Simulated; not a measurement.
Output of an unnamed-code run (abridged):

```
WARN the atoms were moved onto the symmetric positions of the space group found under crystal.symmetry.tolerance 1.0e-5 (fractional …
WARN basis.ecutwfc = 420 eV, the default
WARN dft: RAYON_NUM_THREADS=1 ignored (pool sized by the plan → 1); use --threads N
Pseudopotentials: kind: paw
Pseudopotential: Ga, paw, valence charge 13
Pseudopotential: N, paw, valence charge 5
Crystal: 24 atoms, lattice volume = 505.875 Å³
Basis set: ecut = 420 eV, 9907 PW (Γ), exchange–correlation on 60×90×250 points (8 copies of the dense FFT grid, shifted against one another)
Bands: 132, of which v1, the nominal top of the filled ones, is band 108 counted from 1 (107 counted from 0)
Symmetry: 8 space group operations
Space group: Pmn21 (ITA 31), of the structure as read, at distance tolerance 8.0e-5 Å
k-points: 4 of 9 (time reversal used)
PAW frozen core: Ga, regenerated for the run's functional, and the local potential with it
PAW frozen core: N, regenerated for the run's functional, and the local potential with it
Initial density: superposition of atomic densities (neutral atoms: chi_scale 0, normalization atom)
Initial wavefunctions: pseudopotential atomic-orbital guess
Eigensolver: davidson
Functional: x = revpbe(κ = 1.245, μ = 0.2195149727645171), c = pbe(β = 0.06672455060314922)
SCF iter   1: F=—  HF=-50094.863975 eV  |F-HF|=—  |Δ(HF+E_count)|=         —  Δρ=1.26e-1  dr2=1.01e2  ethr=3.10e-3  ⟨swp⟩=7.0  Hψ=2166  notcnv=0  defer=1
all-band conjugate gradients solve this SCF's bands
preconditioner: auto → Resta (q_TF=auto, 2.368 Å⁻¹)
SCF iter   2: F=—  HF=-50068.045268 eV  |F-HF|=—  |Δ(HF+E_count)|=    2.68e1  S|Δr|=   5.67e-2  Δρ=4.37e-2  dr2=4.34e0  ethr=3.10e-3  ⟨swp⟩=3.2  Hψ=1190  notcnv=0  defer=80
SCF iter   3: F=—  HF=-50067.639295 eV  |F-HF|=—  |Δ(HF+E_count)|=   4.22e-1  S|Δr|=   5.21e-2  Δρ=2.06e-2  dr2=1.36e0  ethr=2.01e-3  ⟨swp⟩=3.2  Hψ=1032  notcnv=0  defer=76
SCF iter   4: F=—  HF=-50067.813778 eV  |F-HF|=—  |Δ(HF+E_count)|=   2.08e-1  S|Δr|=   1.01e-1  Δρ=1.49e-2  dr2=1.09e0  ethr=6.31e-4  ⟨swp⟩=2.0  Hψ=872  notcnv=0  defer=76
   [... lines left out ...]
SCF iter  12: F=-50067.633893 eV  HF=-50067.633893 eV  |F-HF|=1.89e-8  |Δ(HF+E_count)|=   5.19e-7  S|Δr|=   1.68e-5  Δρ=2.38e-6  dr2=3.02e-8  ethr=4.63e-11  ⟨swp⟩=17.8  Hψ=3021  notcnv=0
Mixer restart at iter 12: flushing history
SCF iter  13: F=—  HF=-50067.646789 eV  |F-HF|=—  |Δ(HF+E_count)|=         —  Δρ=1.95e-5  dr2=7.30e-6  ethr=1.40e-11  ⟨swp⟩=2.0  Hψ=881  notcnv=0
SCF iter  14: F=—  HF=-50067.646784 eV  |F-HF|=—  |Δ(HF+E_count)|=   5.14e-6  S|Δr|=   1.46e-8  Δρ=2.08e-5  dr2=2.80e-6  ethr=1.40e-11  ⟨swp⟩=4.0  Hψ=1434  notcnv=0
SCF iter  15: F=—  HF=-50067.646786 eV  |F-HF|=—  |Δ(HF+E_count)|=   2.14e-6  S|Δr|=   7.45e-9  Δρ=9.42e-6  dr2=6.59e-7  ethr=1.40e-11  ⟨swp⟩=4.0  Hψ=1408  notcnv=0
SCF iter  16: F=—  HF=-50067.646785 eV  |F-HF|=—  |Δ(HF+E_count)|=   6.40e-7  S|Δr|=   1.40e-9  Δρ=4.16e-6  dr2=1.55e-7  ethr=1.40e-11  ⟨swp⟩=3.0  Hψ=993  notcnv=0
SCF iter  17: F=-50067.646785 eV  HF=-50067.646785 eV  |F-HF|=1.67e-8  |Δ(HF+E_count)|=   8.73e-8  S|Δr|=  5.27e-10  Δρ=1.30e-6  dr2=1.75e-8  ethr=1.40e-11  ⟨swp⟩=7.8  Hψ=2165  notcnv=0
SCF 1 converged in 17 iterations: F = -50067.646785 eV  dr2 = 1.75e-8
SCF converged after 17 iterations
Stability not checked (fill_not_monotonic)
Free energy (F): -50067.646785 eV
F+E_penalty+E_count: -50067.646785 eV  (lagrangian_ev)
Harris-Foulkes:  -50067.646785 eV  (|F-HF|=1.67e-8)
Internal energy: -50067.646785 eV  (E = F + TS)
E sigma→0 (E₀):  -50067.646785 eV
Fermi energy:    3.527757 eV
Smearing:        width narrowed from 0.2000 eV (input) to 0.1120 eV after iteration 12, whose occupations did not sum to the number of electrons (Fermi level …
Step filling:    the computed levels leave a gap of 0.8892 eV = 7.9 smearing widths
--- Per-component energies (eV) ---
  E_band       = -1517.456556
  E_kinetic    = 2875.062925
  E_local      = -117128.417765  (includes V_loc(G=0)·N_el)
  E_nonlocal   = -670.785924
  E_hartree    = 60081.503788
  E_xc         = -1465.297250
  E_vxc        = -1563.397124  (∫ρ·V_xc dr)
  E_paw        = -25538.535337  (= ΣΔE_a)
  E_vpaw       = -5192.975664  (= ΣTr[D̂ρ^β])
  E_aug_tail   = 0.008580  (compensation charges beyond the density's cutoff)
  E_ewald      = 31780.052812
  E_core_change = -1.238615  (= ΣΔE_core)
  E_smearing   = 0.000000  (= −TS)
  E_closure    = 0.000000  (closes the sum)
  E_count      = -0.000000  (occupations off the electron count; not in F)
  Σ components = -50067.646785   (vs F -50067.646785, Δ=0.00e0)
--- Forces (eV/Å), atoms counted from 1 ---
  atom   1  Ga    -0.50835450     0.00000000    -0.50262776
  atom   2  Ga     2.13451118     0.00000000     1.01043825
  atom   3  Ga     2.13451118     0.00000000     1.01043825
  atom   4  Ga    -0.50835450     0.00000000    -0.50262776
  atom   5  Ga     0.09322032    -0.00000000    -0.04772404
   [... lines left out ...]
  max |Σ_I F_I| component: 2.15e-5 eV/Å
--- Stress (GPa, compression-positive) ---
        2.421867       0.000000       0.000000
       -0.000000       5.181966       0.000000
        0.000000       0.000000       3.337156
  P = ⅓ Tr σ = 3.6470 GPa (36.470 kbar)
  The stress holds the Pulay correction. Without it, at fixed plane waves, as pw.x and ABINIT print it: P = 3.4966 GPa
--- Band table (eV) ---
  k-point 0: bands = ["-13.1072", "-12.6795", "-12.3219", "-12.3030", "-12.3030", "-12.2097", "-12.2097", "-12.1827", "-11.6660", "-11.6645", "-11.6062", "-11.6062", "-10.8069", "-10.7986", "-10.7887", "-10.7887", "-10.7611", "-10.7602", "-10.7176", [...]
  k-point 1: bands = ["-12.9224", "-12.5611", "-12.5439", "-12.3540", "-12.2781", "-12.2166", "-12.1813", "-12.1743", "-11.6334", "-11.6319", "-11.6049", "-11.6044", "-10.8152", "-10.8146", "-10.8024", "-10.8015", "-10.7559", "-10.7463", "-10.7328", [...]
  k-point 2: bands = ["-12.7871", "-12.5493", "-12.3656", "-12.3133", "-12.3133", "-12.3052", "-12.2155", "-12.2155", "-11.6519", "-11.6512", "-11.6154", "-11.6154", "-10.7847", "-10.7847", "-10.7847", "-10.7814", "-10.7602", "-10.7601", "-10.7410", [...]
  k-point 3: bands = ["-12.6651", "-12.4678", "-12.4404", "-12.3331", "-12.3169", "-12.2767", "-12.2394", "-12.2364", "-11.6239", "-11.6234", "-11.6082", "-11.6079", "-10.8071", "-10.8060", "-10.7980", "-10.7977", "-10.7538", "-10.7504", "-10.7441", [...]
```

The structure:

```
CELL_PARAMETERS angstrom
      4.46193     0.00000     0.00000
      0.00000     6.31012     0.00000
      0.00000     0.00000    17.96730
ATOMIC_POSITIONS crystal
  Ga 0.00000 0.62500 0.36697
  Ga 0.50000 0.37500 0.27828
  Ga 0.50000 0.87500 0.27828
  Ga 0.00000 0.12500 0.36697
  Ga 0.00000 0.12500 0.54434
  Ga 0.50000 0.87500 0.45566
  Ga 0.50000 0.37500 0.45566
  Ga 0.00000 0.62500 0.54434
  Ga 0.00000 0.62500 0.72172
  Ga 0.50000 0.37500 0.63303
  Ga 0.50000 0.87500 0.63303
  Ga 0.00000 0.12500 0.72172
  N  0.75000 0.62500 0.27828
  N  0.25000 0.87500 0.36697
  N  0.25000 0.37500 0.36697
  N  0.75000 0.12500 0.27828
  N  0.75000 0.12500 0.45566
  N  0.25000 0.37500 0.54434
  N  0.25000 0.87500 0.54434
  N  0.75000 0.62500 0.45566
  N  0.75000 0.62500 0.63303
  N  0.25000 0.87500 0.72172
  N  0.25000 0.37500 0.72172
  N  0.75000 0.12500 0.63303
```

### Question
Write an input that gives this output.

### Answer
Other spellings and defaults could give the same log, and not every line can be read from it. The input that was run (DFT, revPBE, plane waves, PAW files made with PBE):

Unnamed-code input:
```yaml
crystal:
  lattice:
    - [4.461930, 0.000000, 0.000000]
    - [0.000000, 6.310122, 0.000000]
    - [0.000000, 0.000000, 17.967300]
  atoms:
    - { symbol: Ga, position: [0.000000, 0.625000, 0.366967] }
    - { symbol: Ga, position: [0.500000, 0.375000, 0.278283] }
    - { symbol: Ga, position: [0.500000, 0.875000, 0.278283] }
    - { symbol: Ga, position: [0.000000, 0.125000, 0.366967] }
    - { symbol: Ga, position: [0.000000, 0.125000, 0.544344] }
    - { symbol: Ga, position: [0.500000, 0.875000, 0.455656] }
    - { symbol: Ga, position: [0.500000, 0.375000, 0.455656] }
    - { symbol: Ga, position: [0.000000, 0.625000, 0.544344] }
    - { symbol: Ga, position: [0.000000, 0.625000, 0.721717] }
    - { symbol: Ga, position: [0.500000, 0.375000, 0.633028] }
    - { symbol: Ga, position: [0.500000, 0.875000, 0.633028] }
    - { symbol: Ga, position: [0.000000, 0.125000, 0.721717] }
    - { symbol: N, position: [0.750000, 0.625000, 0.278283] }
    - { symbol: N, position: [0.250000, 0.875000, 0.366967] }
    - { symbol: N, position: [0.250000, 0.375000, 0.366967] }
    - { symbol: N, position: [0.750000, 0.125000, 0.278283] }
    - { symbol: N, position: [0.750000, 0.125000, 0.455656] }
    - { symbol: N, position: [0.250000, 0.375000, 0.544344] }
    - { symbol: N, position: [0.250000, 0.875000, 0.544344] }
    - { symbol: N, position: [0.750000, 0.625000, 0.455656] }
    - { symbol: N, position: [0.750000, 0.625000, 0.633028] }
    - { symbol: N, position: [0.250000, 0.875000, 0.721717] }
    - { symbol: N, position: [0.250000, 0.375000, 0.721717] }
    - { symbol: N, position: [0.750000, 0.125000, 0.633028] }
kpoints:
  mp_grid:
    grid: [3, 3, 1]
hamiltonian:
  xc: revpbe
  pseudopotentials:
    paw: { folder: ./paw }
    kind: paw
scf:
  occupations:
    method: cold
    width: 0.2
output:
  forces: true
  eigenvalues: true
  stress: true
```

The starting cell comes from a database of computed structures (which also holds hypothetical and non-ambient phases and stackings), without a prior relaxation at this level. The slab is cut from that crystal, and its faces are unrelaxed. Its lattice was rescaled in the plane by a random factor within 2.5 % of one. Spin polarisation is off, though cut faces can carry moments; a gap of a slab can lie between surface states. Forces in this geometry exceed 1 eV/Å.

The unnamed code is a quantum-chemistry and plane-wave program.
